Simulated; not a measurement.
The reference is a 15-atom supercell of KNbO$_{3}$ in the cubic perovskite structure (space group Pm-3m, No. 221; a = 3.9963 Å) at its relaxed geometry.

Level of theory: r2SCAN, PAW, 500 eV (spin-orbit coupling left out), earlier PAW set.

One neutral defect a cell, atoms relaxed at fixed cell.

One change was made to it. Results:

| quantity | base | after |
|---|---|---|
| largest displacement of a host atom from its site in the perfect cell | – | 0.06 Å |
| pressure | 0.0 GPa | 9.1 GPa |

Task: Which change produced these results?
A. K vacancy
B. Zr on a Nb site
C. Te on a O site, symmetric start

Result: B, Zr on a Nb site. For comparison, the pressure in the other runs: Te on a O site, symmetric start gives 26.1 GPa; K vacancy gives -0.7 GPa.

Other magnetic orders, which the real material may have, were not ruled out. In so small a cell the defect repeats every few ångströms: this is an ordered compound, not a dilute defect. The mesh was chosen for an insulator and is coarse for the gapless case. Defects with a symmetric start kept the site's symmetry and may sit on a saddle; the others started slightly shaken. Seeded moments were not kept for Zr on a Nb site and Te on a O site. No Hubbard U is applied, and correlation can decide whether such a compound is a metal. Many cubic perovskites are stable only at high temperature; tilts and polar distortions were not tested. This is not the structure that KNbO3 has at room temperature and ambient pressure.
